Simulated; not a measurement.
The parent structure is Mg2FeH6 (space group Fm-3m, No. 225; a = 6.344 Å). Axes: x, y, z lie along the cube axes.

The values are results of Kohn–Sham DFT with the PBEsol functional, run with PAW and 420 eV plane waves, no spin-orbit coupling, not measurements.

One change was made to it. Results:

```tsv
quantity	base	after
gap character	direct at X	direct at X
energy relative to the base (free energy F)	0 meV/atom	+57 meV/atom
band gap	1.80 eV	1.92 eV
largest internal atomic displacement	–	0.059 Å
pressure	0.1 kbar	190.8 kbar
```

Name the change that was made.
(A) biaxial strain +4.61 %, plane normal [110]
(B) uniaxial strain ε_xx = +1.02 %
(C) isotropic strain +0.31 %
(D) isotropic strain −5.39 %

D, isotropic strain −5.39 %. For comparison, the band gap in the other runs: biaxial strain +4.61 %, plane normal [110] gives 1.67 eV; uniaxial strain ε_xx = +1.02 % gives 1.77 eV; isotropic strain +0.31 % gives 1.79 eV.

A biaxial case was relaxed in a doubled cell and then solved in the primitive one. Each relaxation kept the symmetry of its starting cell; stability was not tested. The cell may lie outside the range where this phase exists. In one run the seeded moments were lost during the SCF. Run without spin polarisation: Mg2FeH6. k-point labels follow each cell's own Brillouin zone.
